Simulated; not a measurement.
A periodic model of amorphous Si24O45F6: The frame is taken from the quench, at a set temperature of 300 K (mean kinetic temperature of the stretch 360 K), run with the CHGNet potential and a short-range wall. O and F atoms were pushed apart under 1.9 Å during the dynamics, to hinder bonds among them. The volume is set by the preparation, not predicted. It is a model cell: composition and starting density were chosen by hand, and all elements were melted together. The stretch lasted under a few ps.

```yaml
crystal:
  lattice:
    - [10.41579, 0.00000, 0.00000]
    - [0.00000, 10.41579, 0.00000]
    - [0.00000, 0.00000, 10.41579]
  atoms:
    - { symbol: Si, position: [0.32746, 0.11881, 0.24440] }
    - { symbol: Si, position: [0.05488, 0.78575, 0.50163] }
    - { symbol: Si, position: [0.79287, 0.44245, 0.70376] }
    - { symbol: Si, position: [0.82313, 0.96370, 0.08410] }
    - { symbol: Si, position: [0.68676, 0.35829, 0.42450] }
    - { symbol: Si, position: [0.15059, 0.66387, 0.76978] }
    - { symbol: Si, position: [0.78060, 0.82832, 0.52051] }
    - { symbol: Si, position: [0.39434, 0.39682, 0.33446] }
    - { symbol: Si, position: [0.10118, 0.29460, 0.00046] }
    - { symbol: Si, position: [0.59414, 0.76570, 0.09422] }
    - { symbol: Si, position: [0.23880, 0.20449, 0.78166] }
    - { symbol: Si, position: [0.05377, 0.31677, 0.60964] }
    - { symbol: Si, position: [0.19783, 0.53432, 0.51322] }
    - { symbol: Si, position: [0.09982, 0.03687, 0.62551] }
    - { symbol: Si, position: [0.85655, 0.96702, 0.80335] }
    - { symbol: Si, position: [0.03719, 0.08997, 0.19948] }
    - { symbol: Si, position: [0.38380, 0.26357, 0.00482] }
    - { symbol: Si, position: [0.41415, 0.85776, 0.31863] }
    - { symbol: Si, position: [0.51505, 0.79998, 0.58921] }
    - { symbol: Si, position: [0.61006, 0.06741, 0.71481] }
    - { symbol: Si, position: [0.47253, 0.50945, 0.06111] }
    - { symbol: Si, position: [0.40849, 0.71320, 0.86856] }
    - { symbol: Si, position: [0.79607, 0.08467, 0.33703] }
    - { symbol: Si, position: [0.91151, 0.71215, 0.77914] }
    - { symbol: O, position: [0.51055, 0.35877, 0.02388] }
    - { symbol: O, position: [0.71768, 0.41059, 0.56929] }
    - { symbol: O, position: [0.81361, 0.59549, 0.72682] }
    - { symbol: O, position: [0.53694, 0.81363, 0.23370] }
    - { symbol: O, position: [0.32586, 0.25766, 0.31646] }
    - { symbol: O, position: [0.42393, 0.81563, 0.46680] }
    - { symbol: O, position: [0.49907, 0.79576, 0.96805] }
    - { symbol: O, position: [0.19311, 0.32589, 0.69603] }
    - { symbol: O, position: [0.81943, 0.83661, 0.67769] }
    - { symbol: O, position: [0.14262, 0.66797, 0.44466] }
    - { symbol: O, position: [0.74065, 0.21747, 0.39091] }
    - { symbol: O, position: [0.24489, 0.34338, 0.04963] }
    - { symbol: O, position: [0.58929, 0.60872, 0.08746] }
    - { symbol: O, position: [0.25701, 0.75804, 0.83335] }
    - { symbol: O, position: [0.04794, 0.74787, 0.66855] }
    - { symbol: O, position: [0.99398, 0.99787, 0.73133] }
    - { symbol: O, position: [0.02437, 0.21417, 0.10770] }
    - { symbol: O, position: [0.22320, 0.56800, 0.67003] }
    - { symbol: O, position: [0.94943, 0.12019, 0.32114] }
    - { symbol: O, position: [0.73898, 0.04507, 0.19520] }
    - { symbol: O, position: [0.37940, 0.22465, 0.85530] }
    - { symbol: O, position: [0.92899, 0.36116, 0.69517] }
    - { symbol: O, position: [0.65100, 0.74669, 0.52277] }
    - { symbol: O, position: [0.08194, 0.42219, 0.49319] }
    - { symbol: O, position: [0.32427, 0.47989, 0.44706] }
    - { symbol: O, position: [0.53634, 0.94590, 0.65048] }
    - { symbol: O, position: [0.13073, 0.17720, 0.89921] }
    - { symbol: O, position: [0.04326, 0.17016, 0.55738] }
    - { symbol: O, position: [0.53243, 0.37466, 0.39389] }
    - { symbol: O, position: [0.38986, 0.57248, 0.93416] }
    - { symbol: O, position: [0.90799, 0.76469, 0.44889] }
    - { symbol: O, position: [0.46610, 0.71991, 0.72028] }
    - { symbol: O, position: [0.88321, 0.82524, 0.87823] }
    - { symbol: O, position: [0.40403, 0.01134, 0.31764] }
    - { symbol: O, position: [0.82029, 0.03467, 0.94741] }
    - { symbol: O, position: [0.76307, 0.06081, 0.71679] }
    - { symbol: O, position: [0.74392, 0.82057, 0.08288] }
    - { symbol: O, position: [0.23253, 0.07350, 0.69556] }
    - { symbol: O, position: [0.97652, 0.96093, 0.13185] }
    - { symbol: O, position: [0.39504, 0.14589, 0.10650] }
    - { symbol: O, position: [0.11039, 0.93127, 0.50472] }
    - { symbol: O, position: [0.76175, 0.96515, 0.43723] }
    - { symbol: O, position: [0.02510, 0.62154, 0.85050] }
    - { symbol: O, position: [0.39260, 0.49303, 0.20421] }
    - { symbol: O, position: [0.18161, 0.06094, 0.22262] }
    - { symbol: F, position: [0.00786, 0.39980, 0.95087] }
    - { symbol: F, position: [0.55376, 0.05587, 0.85689] }
    - { symbol: F, position: [0.57624, 0.18593, 0.62514] }
    - { symbol: F, position: [0.29202, 0.78824, 0.25335] }
    - { symbol: F, position: [0.70577, 0.38595, 0.82041] }
    - { symbol: F, position: [0.74473, 0.45849, 0.32142] }
```

All values below come from PBE, scalar-relativistic without spin-orbit coupling (plane waves to 420 eV, PAW). Sampling: the zone centre alone; Fermi-Dirac width 0.02 eV; no spin polarisation.

What static pressure (without the ions' kinetic part) does the frame have on this sampling and cutoff?

-0.53 GPa

Give the forces on the atoms.


```tsv
atom	Fx	Fy	Fz
Si1	-1.52	1.37	-1.08
Si2	-0.37	-1.72	1.00
Si3	-0.03	-1.02	-0.05
Si4	-0.55	-1.14	0.76
Si5	-0.83	1.26	-0.57
Si6	0.39	0.33	-0.84
Si7	1.16	1.83	-0.05
Si8	-0.26	1.30	-1.01
Si9	0.67	-1.92	1.05
Si10	0.83	0.34	-0.16
Si11	-0.04	-0.77	1.58
Si12	0.54	0.86	-0.03
Si13	-1.43	-0.25	0.47
Si14	-2.10	0.58	-0.54
Si15	0.41	-0.40	-0.04
Si16	-1.64	-0.10	-1.43
Si17	-0.21	1.00	1.31
Si18	-0.03	-1.11	-0.96
Si19	1.15	0.91	2.38
Si20	-0.65	-1.02	-0.17
Si21	-0.92	-0.47	0.96
Si22	-0.07	0.73	-0.94
Si23	0.33	-0.77	0.04
Si24	-0.96	-0.61	-1.92
O25	-1.01	0.72	0.00
O26	0.04	0.09	-0.24
O27	0.26	0.13	0.22
O28	0.05	-0.07	-0.51
O29	-0.32	-0.16	0.26
O30	-1.05	-0.67	0.15
O31	-0.30	0.74	-0.08
O32	-0.97	-0.45	-0.24
O33	-0.20	-0.40	-1.81
O34	0.11	0.49	0.52
O35	-0.89	0.58	0.61
O36	0.36	-0.48	-1.15
O37	0.64	-0.52	0.32
O38	0.22	-0.15	0.90
O39	-0.09	0.12	-0.88
O40	0.90	0.24	0.34
O41	-0.32	0.95	0.38
O42	-0.22	-0.06	-1.08
O43	-0.76	-0.46	1.22
O44	0.62	0.10	-0.05
O45	-1.35	-0.08	-1.35
O46	0.20	0.08	-0.24
O47	-1.33	-0.50	0.16
O48	0.45	0.43	1.01
O49	-0.16	0.36	0.02
O50	0.21	-0.84	-1.00
O51	0.92	0.94	-1.54
O52	0.31	-0.01	0.31
O53	1.90	-0.74	0.55
O54	0.65	-0.93	1.14
O55	0.45	0.10	0.44
O56	0.79	-0.11	-1.18
O57	0.62	-0.08	1.51
O58	0.67	-0.45	0.87
O59	0.04	0.37	-1.01
O60	-0.65	0.63	0.00
O61	-1.07	0.38	0.19
O62	1.12	-0.31	-0.20
O63	-1.14	-0.41	-0.21
O64	0.26	-0.35	-0.72
O65	0.24	-0.01	0.48
O66	0.21	-0.20	0.55
O67	0.60	0.01	0.53
O68	0.75	-0.47	-0.34
O69	3.11	-0.01	1.03
F70	-0.15	0.65	-0.09
F71	0.31	0.67	-0.04
F72	-0.46	0.26	0.50
F73	0.42	0.58	0.42
F74	0.79	0.50	-0.94
F75	0.32	-0.40	0.53
```
(forces in eV/Å)
